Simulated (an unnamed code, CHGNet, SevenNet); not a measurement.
## GaSe (P-6m2, No. 187): properties by level of theory

```json
[
 {"level (code)": "CHGNet 0.3.0", "equilibrium lattice constant a (Å)": "3.827", "lattice parameter c (Å)": "16.140"},
 {"level (code)": "CHGNet-r²SCAN", "equilibrium lattice constant a (Å)": "3.779", "lattice parameter c (Å)": "15.978"},
 {"level (code)": "SevenNet-l3i5", "equilibrium lattice constant a (Å)": "3.820", "lattice parameter c (Å)": "17.392"},
 {"level (code)": "PBE (unnamed code)", "equilibrium lattice constant a (Å)": "3.815", "lattice parameter c (Å)": "18.146"},
 {"level (code)": "PBE-D3(BJ) (unnamed code)", "equilibrium lattice constant a (Å)": "3.772", "lattice parameter c (Å)": "15.864"},
 {"level (code)": "r²SCAN (unnamed code)", "equilibrium lattice constant a (Å)": "3.772", "lattice parameter c (Å)": "16.670"}
]
```

Caveats: for a layered or molecular solid the relaxed cell lies over 5 % above the published volume, where the minimum can be shallow (CHGNet 0.3.0, SevenNet-l3i5, PBE, r²SCAN); the cell comes from a level without a dispersion term, which matters for the spacing of layers, chains or molecules (PBE, r²SCAN). The unnamed code's density-functional and Hartree–Fock values are scalar-relativistic unless marked +SOC, with PAW data made under PBE.

Static lattice: no zero-point or thermal effects.

The unnamed code is a first-principles code.
